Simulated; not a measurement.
The parent structure is Au in the fcc (Cu type) structure (space group Fm-3m, No. 225).

```xyz
1
Lattice="0.0000 2.0786 2.0786 2.0786 0.0000 2.0786 2.0786 2.0786 0.0000" Properties=species:S:1:pos:R:3 pbc="T T T"
Au     0.0000     0.0000     0.0000
```

Cartesian axes are those of the cell as printed.

Method: PBE/PAW, no SOC.

Before the change:

The shortest interatomic distance is 5.555 bohr.

Perturbation: a free-standing slab of 7 layers (7 atoms, 1 a layer) is cut normal to [111], with 15 Å of vacuum and the in-plane cell held at bulk.

**Question.** Estimate the effect on the change of the spacing d12 from its bulk value of 2.400 Å.

**Answer.** The change of the spacing d12 from its bulk value of 2.400 Å comes out as +0.7 %.

**Question.** What does the calculation give for the excess energy per area of both faces after the change?

**Answer.** The excess energy per area of both faces (slab less bulk energy over the cell's area: twice a surface energy) is 1.4 J/m² (uncertain by up to 0.1 J/m²).

**Question.** What happens to the change of the spacing d23 from its bulk value of 2.400 Å?

**Answer.** The change of the spacing d23 from its bulk value of 2.400 Å comes out as -0.8 %.

**Question.** Predict the new shortest interatomic distance.

**Answer.** The shortest interatomic distance decreases by 0.029 bohr (5.555 bohr → 5.526 bohr).

The excess energy carries the mismatch between the slab's and the bulk's meshes. Whether these cells are dynamically stable was not tested.
